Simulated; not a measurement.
## Be2C, response to strain

Consider Be2C (space group Fm-3m, No. 225; a = 4.3285 Å). Axes: x, y, z lie along the cube axes.

Strains are applied to the cell and any free atomic positions relax; under biaxial strain the out-of-plane vector relaxes too.

Computed with an electronic-structure code, PBE, PAW, cutoff 420 eV, scalar-relativistic without spin-orbit coupling.

Notes on the quantities. energy relative to the base: free energy F.

| change | ratio −ε⊥/ε∥ | band gap | smallest direct gap | energy relative to the base |
|---|---|---|---|---|
| base | – | 1.17 eV | 4.14 eV | 0 meV/atom |
| biaxial strain −2.50 %, plane normal [111], relaxed out of plane | 0.30 | 1.13 eV | 3.59 eV | +15 meV/atom |
| biaxial strain −1.67 %, plane normal [111], relaxed out of plane | 0.29 | 1.15 eV | 3.80 eV | +6.4 meV/atom |
| biaxial strain −1.25 %, plane normal [111], relaxed out of plane | 0.29 | 1.16 eV | 3.90 eV | +3.5 meV/atom |
| biaxial strain −0.83 %, plane normal [111], relaxed out of plane | 0.29 | 1.16 eV | 3.99 eV | +1.5 meV/atom |
| biaxial strain +0.42 %, plane normal [111], relaxed out of plane | – | 1.16 eV | 4.07 eV | +0.4 meV/atom |
| biaxial strain +0.83 %, plane normal [111], relaxed out of plane | 0.28 | 1.14 eV | 4.02 eV | +1.5 meV/atom |
| biaxial strain +1.25 %, plane normal [111], relaxed out of plane | 0.27 | 1.13 eV | 3.96 eV | +3.3 meV/atom |
| biaxial strain +1.67 %, plane normal [111], relaxed out of plane | 0.27 | 1.12 eV | 3.91 eV | +5.9 meV/atom |
| biaxial strain +2.08 %, plane normal [111], relaxed out of plane | 0.27 | 1.10 eV | 3.86 eV | +9.0 meV/atom |

Stability against distortions was not tested.
